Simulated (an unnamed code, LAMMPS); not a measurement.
## Σ33 (118) [1-10] symmetric tilt, annealed from start 2, in Si (diamond structure)

Cell 31.42 × 15.47 × 26.65 Å, Si624, 624 atoms. Prepared with modified Tersoff potential of Kumagai et al. (Si.tersoff.mod) in LAMMPS: 40 ps at 1250 K, cooling over 40 ps and minimisation with the cell free along the normal, at the potential's lattice parameter; then scaled to the PBE one. 

That structure was relaxed on with PBE, support functions at accuracy medium on the grid of 420 eV in the unnamed code. Basis: localised support functions (accuracy medium) on a full density matrix. k-points: zone centre alone; occupations: Fermi-Dirac, 0.020 eV; spin polarisation not allowed. No spin-orbit coupling.

**Question.** What does DFT change in the classical structure?

**Answer.** The energy falls by 4.1 meV an atom over 4 steps; atoms move by 0.053 Å root mean square, 0.13 Å at most.
```
quantity                                                     classical minimum  after DFT steps
-----------------------------------------------------------  -----------------  ---------------
4-fold atoms (%)                                                          97.4             97.4
5-fold atoms (%)                                                           2.6              2.6
spread of bond angles (°)                                                  7.5              7.5
energy over the crystal(s), each by its own level (eV/atom)              0.082            0.067
```
